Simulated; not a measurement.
MgB4 (Pnma, No. 62), treated with PBEsol (plane waves, PAW).

Settings: plane-wave cutoff 520 eV, 8×6×6 k mesh (along the axes of the cell as run), Fermi–Dirac smearing 0.01 eV, scalar-relativistic PAW data made under PBE.

Cell (relaxed at this level):

Space group Pnma (No. 62); a = 5.4382 Å, b = 4.3800 Å, c = 7.4156 Å, α = β = γ = 90.00°

```
atom  site  symmetry       x       y       z
----  ----  --------  ------  ------  ------
Mg      4c       .m.  0.0486  0.2500  0.3619
B       4c       .m.  0.2220  0.2500  0.6542
B       4c       .m.  0.0540  0.2500  0.8536
B       8d         1  0.1329  0.0579  0.0631
```

Question: What does this level give for the band gap, bulk modulus B0, direct gap at Γ and pressure derivative B′ of the bulk modulus?

Answer: 
* **band gap**: 0.33 eV (indirect)
* **bulk modulus B0**: 159 GPa
* **direct gap at Γ**: 0.82 eV
* **pressure derivative B′ of the bulk modulus**: 3.4

Note: the bulk modulus comes from volumes at which shape and atoms were relaxed.

The computed numbers hold no vibrational or temperature effects.

It cost very roughly 40 core-minutes of CPU time.

The program is a first-principles code.
